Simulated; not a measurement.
**How far PBE and r2SCAN part for ZnSnP2**

The parent structure is ZnSnP₂ in the chalcopyrite structure (space group I-42d, No. 122; a = 5.702 Å, c = 11.436 Å).

(Cell as relaxed with PBE.)

Levels (PAW): PBE (420 eV, no SOC); r2SCAN (500 eV, no spin-orbit coupling).

Each level relaxes its own structure.

| quantity | PBE | r2SCAN |
|---|---|---|
| volume per atom | 23.24 Å³ | (withheld) |
| lattice parameter a | 5.702 Å | (withheld) |
| lattice parameter c | 11.436 Å | (withheld) |
| band gap | 0.68 eV | (withheld) |
| gap character | direct at Γ | (withheld) |
| electron mass | 0.061 mₑ along c, 0.058 mₑ across | (withheld) |

**Question.** Given the PBE results, estimate those of r2SCAN.

**Answer.** 
- volume per atom, r2SCAN: 22.60 Å³
- lattice parameter a, r2SCAN: 5.650 Å
- lattice parameter c, r2SCAN: 11.325 Å
- band gap, r2SCAN: 1.25 eV
- gap character, r2SCAN: direct at Γ
- electron mass, r2SCAN: 0.10 mₑ along c, 0.094 mₑ across

PBE's volume per atom lies 0.64 Å³ above r2SCAN's (2.8 %); PBE's lattice parameter a lies 0.052 Å above r2SCAN's (0.9 %); PBE's lattice parameter c lies 0.1102 Å above r2SCAN's (1.0 %); PBE's band gap lies 0.57 eV below r2SCAN's; the two agree on the gap character. Neither level is exact; r2SCAN is the comparison here, not a measurement.

Effective masses come from finite differences of ±0.01 Å⁻¹. Whether these cells are dynamically stable was not tested.
